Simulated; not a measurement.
The starting structures come from a database of crystals and need not be the phases stable at ambient conditions.

By PBEsol, the system below comes out a metal.

Input:

```
Al3Ti
1.0
    3.82221     0.00000     0.00000
    0.00000     3.82221     0.00000
    1.91111    -1.91111     4.28067
Ti Al
1 3
Cartesian
  0.00000   0.00000   0.00000
  1.91111   1.91111   0.00000
  1.91111   0.00000   2.14033
  3.82221   1.91111   2.14033
```

Space group of this cell: I4/mmm. The cell is taken as given.

The current runs along the normal of the first two printed vectors, the (001) plane. All runs by the program, plane waves and PAW, without spin-orbit coupling; the base is PBEsol.

```json
[
 {"run": "base", "mean pressure (GPa)": "-0.5", "G/A, both spins (10¹⁵ S/m²)": "0.49"},
 {"run": "all lengths scaled by 0.98", "mean pressure (GPa)": "7.0", "G/A, both spins (10¹⁵ S/m²)": "?"},
 {"run": "all lengths scaled by 1.02", "mean pressure (GPa)": "-6.2", "G/A, both spins (10¹⁵ S/m²)": "0.48"},
 {"run": "lengths across the current scaled by 0.98, ions clamped", "mean pressure (GPa)": "4.4", "G/A, both spins (10¹⁵ S/m²)": "0.50"},
 {"run": "lengths across the current scaled by 1.02, ions clamped", "mean pressure (GPa)": "-4.5", "G/A, both spins (10¹⁵ S/m²)": "0.50"},
 {"run": "lengths along the current scaled by 0.97, ions clamped", "mean pressure (GPa)": "3.1", "G/A, both spins (10¹⁵ S/m²)": "0.53"},
 {"run": "lengths along the current scaled by 1.03, ions clamped", "mean pressure (GPa)": "-3.4", "G/A, both spins (10¹⁵ S/m²)": "?"}
]
```

Q: Some entries are withheld; supply them.

A: 
- all lengths scaled by 0.98, G/A, both spins (10¹⁵ S/m²): 0.51
- lengths along the current scaled by 1.03, ions clamped, G/A, both spins (10¹⁵ S/m²): 0.46
